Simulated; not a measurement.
A periodic cell of PbSe (rock salt) whose third vector is tilted, so that it holds one planar fault; atoms relaxed along the normal.

```yaml
crystal:
  lattice:
    - [6.21796, 0.00000, 0.00000]
    - [0.00000, 4.39676, 0.00000]
    - [0.00000, 0.73279, 17.58704]
  atoms:
    - { symbol: Pb, position: [0.00000, 0.84575, 0.92553] }
    - { symbol: Se, position: [0.50000, 0.84539, 0.92763] }
    - { symbol: Pb, position: [0.50000, 0.48759, 0.07447] }
    - { symbol: Se, position: [0.00000, 0.48794, 0.07237] }
    - { symbol: Pb, position: [0.00000, 0.96857, 0.18856] }
    - { symbol: Se, position: [0.50000, 0.96826, 0.19044] }
    - { symbol: Pb, position: [0.50000, 0.44688, 0.31870] }
    - { symbol: Se, position: [0.00000, 0.44715, 0.31708] }
    - { symbol: Pb, position: [0.00000, 0.92740, 0.43561] }
    - { symbol: Se, position: [0.50000, 0.92716, 0.43703] }
    - { symbol: Pb, position: [0.50000, 0.40593, 0.56439] }
    - { symbol: Se, position: [0.00000, 0.40617, 0.56297] }
    - { symbol: Pb, position: [0.00000, 0.88645, 0.68130] }
    - { symbol: Se, position: [0.50000, 0.88618, 0.68292] }
    - { symbol: Pb, position: [0.50000, 0.36476, 0.81144] }
    - { symbol: Se, position: [0.00000, 0.36507, 0.80956] }
```

k-points: Γ-centred 4×6×2 mesh; occupations: Fermi-Dirac, 0.050 eV; spin polarisation not allowed. Spin-orbit coupling is left out.

Q: By how much is the crystal slipped, and what fault energy does the program with PBE give against the unslipped cell?

A: On the {110} plane the upper crystal moved by 2/12 of 1/2<110>, a shift of (0.00, 0.73) Å; the fault energy is 184 mJ/m² at the held height of the stack.
